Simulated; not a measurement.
This concerns the surface energy of the Li(110) slab, the mean of its two faces. Reaction: 9 Li (bcc) → cell A.

Cell A: a slab of Li (bcc, Im-3m) cut along (110), 9 atoms, oblique cell of 3.44 × 2.98 Å (8.4 Å²), symmetry Cmmm within 0.02 Å, 19.3 Å thick under 16 Å of vacuum, in-plane vectors held at the crystal's; planes from bottom to top: Li × 9; all atoms within 0.5 Å of the crystal's sites, in a cell too small to show a reconstruction; spin state with PBE: run without spin, k-point mesh 16×19×1.
```xyz
9
Lattice="3.4376 0.0000 0.0000 1.7188 2.4307 0.0000 0.0000 0.0000 35.4459" Properties=species:S:1:pos:R:3 pbc="T T T"
Li     0.0000     0.0000     8.0920
Li     1.7188     0.0000    10.4186
Li     0.0000     0.0000    12.8396
Li     1.7188     0.0000    15.2794
Li     0.0000     0.0000    17.7230
Li     1.7188     0.0000    20.1665
Li     0.0000     0.0000    22.6063
Li     1.7188     0.0000    25.0274
Li     0.0000     0.0000    27.3539
```

Reference: Li (bcc, Im-3m), 1 atom in the cell, the relaxed perfect crystal repeated, atoms not moved again, k-point mesh 16×19×19 on the run's own vectors.

Plane-wave PAW calculations with the program, its default PAW set, cutoff 420 eV. The structures are at rest with PBE, within the held lattices. Neutral cells; Fermi-Dirac smearing of at most 0.10 eV in the solids, energies taken to zero width. A dispersion term (D3(BJ), or D4 for r2SCAN) was computed beside these levels and is taken off wherever the name lacks it. Nuclei at rest; no vibrational terms. Cells are local rest points, mostly with their start's symmetry. No correction for cell size.

Give the value at the level PBE.

0.49 J/m², for 9 Li (bcc) → cell A.
